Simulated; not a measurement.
One structure in several materials: (111) film, 2 layers, bare. Model cells with vacuum, each cut from its own PBE crystal and relaxed in the symmetry of the start; in-plane lattice held, smallest surface cell. Spin was allowed only where a name says so.

Candidates: Ni (fcc), spin-polarised, net moment 1.4 μB; Ir (fcc), spin-polarised, net moment 0.0 μB; Pb (fcc); Pt (fcc), spin-polarised, net moment 0.0 μB. Scalar-relativistic, no spin-orbit coupling.

### Question
Rank these by work function (lowest first), as PBE gives it.

### Answer
Pb (fcc) (3.7 eV), Ni (fcc), spin-polarised, net moment 1.4 μB (5.0 eV), Ir (fcc), spin-polarised, net moment 0.0 μB (5.4 eV), Pt (fcc), spin-polarised, net moment 0.0 μB (5.6 eV)
